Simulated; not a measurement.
Cost and result by functional for the adsorption energy of SiH3 on the 1x1 (10-10) surface of wurtzite AlN (cut with top plane Al + N), one in a 2x1 cell, started at the site 'hollow Al-Al-N-N', in the program (plane waves, PAW). Single points on the PBE structure, on one kind of machine; costs are rough ratios of the slab run's core time (references not counted) to the cheapest single point. r2SCAN's cost holds its higher cutoff (500 against 420 eV). Differences are taken against r2SCAN for comparison alone: no measured value is at hand, so the table doesn't rank accuracy. The points keep PBE's geometry, so the relaxation of a polaron and the settling of charge on one site are left out.

Model: 36-atom slab, 8.9 Å thick at the start under the adsorbate (thin: gaps and levels are the slab's own), 3x4x1 mesh, Fermi-Dirac 0.01 eV, dipole correction, 16 atoms held, the rest relaxed; no symmetry held; spin-polarised, ending with about 0.8 μB a cell; orders that need a larger cell were not tried, no spin-orbit, no U, no dispersion correction. At the end it is bonded to Al + N. In PBE it is, or lies within 0.03 eV of, the lowest of the starts that converged. These notes are the PBE run's. RPBE: The program's check for a lower electronic state was not made. r2SCAN: The program's check for a lower electronic state was not made. Adsorption energies are against SiH4(g) − ½ H2(g). A negative adsorption energy means that the adsorbate is more stable on the surface than in its reference.

```json
[
 {"functional": "RPBE", "relative cost": "1", "adsorption energy (eV)": "0.05", "less r2SCAN (eV)": "0.40"},
 {"functional": "r2SCAN", "relative cost": "2", "adsorption energy (eV)": "-0.34", "less r2SCAN (eV)": "0.00"},
 {"functional": "PBE (the relaxed run's value)", "relative cost": "–", "adsorption energy (eV)": "-0.18", "less r2SCAN (eV)": "0.17"}
]
```

The values span 0.40 eV, while the single points' costs differ by a factor of roughly 2. Differences are of unrounded values.

The program is an electronic-structure code.
